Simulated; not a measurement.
Band edges of BaSnO₃ (Pm-3m) under uniaxial stress along [001]

Cell and atoms are relaxed with PBEsol to each stress (compression positive); bands and masses by PBEsol with spin-orbit coupling, rigid bands (plane waves, PAW). Strains are changes of length against the unloaded cell.

Space group Pm-3m (No. 221); a = b = c = 4.1219 Å, α = β = γ = 90.00°

```csv
atom,site,symmetry,x,y,z
Ba,1b,m-3m,0.5000,0.5000,0.5000
Sn,1a,m-3m,0.0000,0.0000,0.0000
O,3d,4/mm.m,0.0000,0.0000,0.5000
```

```json
[
 {"stress (GPa)": "-2.00", "strain [001] (%)": "0.85", "strain [100] (%)": "-0.19", "gap (eV)": "0.797", "mₑ* [001]": "0.165", "mₑ* [100]": "0.167", "mₕ* [001]": "2.4", "mₕ* [100]": "1.74"},
 {"stress (GPa)": "-1.00", "strain [001] (%)": "0.41", "strain [100] (%)": "-0.10", "gap (eV)": "0.830", "mₑ* [001]": "0.168", "mₑ* [100]": "0.168", "mₕ* [001]": "2.1", "mₕ* [100]": "1.84"},
 {"stress (GPa)": "0", "strain [001] (%)": "0", "strain [100] (%)": "0", "gap (eV)": "0.858", "mₑ* [001]": "0.170", "mₑ* [100]": "0.170", "mₕ* [001]": "1.92", "mₕ* [100]": "1.92"},
 {"stress (GPa)": "1.00", "strain [001] (%)": "-0.40", "strain [100] (%)": "0.09", "gap (eV)": "0.883", "mₑ* [001]": "0.172", "mₑ* [100]": "0.171", "mₕ* [001]": "1.77", "mₕ* [100]": "1.99"},
 {"stress (GPa)": "2.00", "strain [001] (%)": "-0.78", "strain [100] (%)": "0.18", "gap (eV)": "0.908", "mₑ* [001]": "0.174", "mₑ* [100]": "0.173", "mₕ* [001]": "1.65", "mₕ* [100]": "2.0"}
]
```

[001] is the direction of the load; [010] strains as [100]. Masses are conductivity masses at 300 K in electron masses.

**Question.** From the two loads next to zero, find the Young modulus and the ratio of transverse to axial strain.

**Answer.** Between -1.00 and 1.00 GPa the strain along [001] changes by -0.81 % and that along [100] by 0.19 %. The modulus is 2.00/0.0081 = 250 GPa and the ratio of the strains 0.23 (PBEsol, atoms relaxed). Along [001] C₁₁ = E(1 − ν)/((1 + ν)(1 − 2ν)) and C₁₂ = C₁₁ν/(1 − ν), which gives C₁₁ ≈ 290 GPa and C₁₂ ≈ 88 GPa.

**Question.** How fast does the gap move on either side of zero load?

**Answer.** Under tension, (0.797 − 0.858) eV over -2.00 GPa = 30 meV/GPa, or about -7.2 eV per unit strain; under compression, (0.908 − 0.858) eV over 2.00 GPa = 25 meV/GPa, or about -6.4 eV per unit strain. The two slopes part by 5 meV/GPa; band edges are resolved to about 0.002 eV, so the difference is real, if small: the gap moves somewhat faster under tension than under compression.

Masses are those of dilute carriers in rigid bands with one relaxation time, without polarons. Third decimals of gaps are kept for the arithmetic. Every relaxation keeps the starting phase (space group P4/mmm under this load), so a transition, a distortion that breaks the symmetry or fracture can't show.
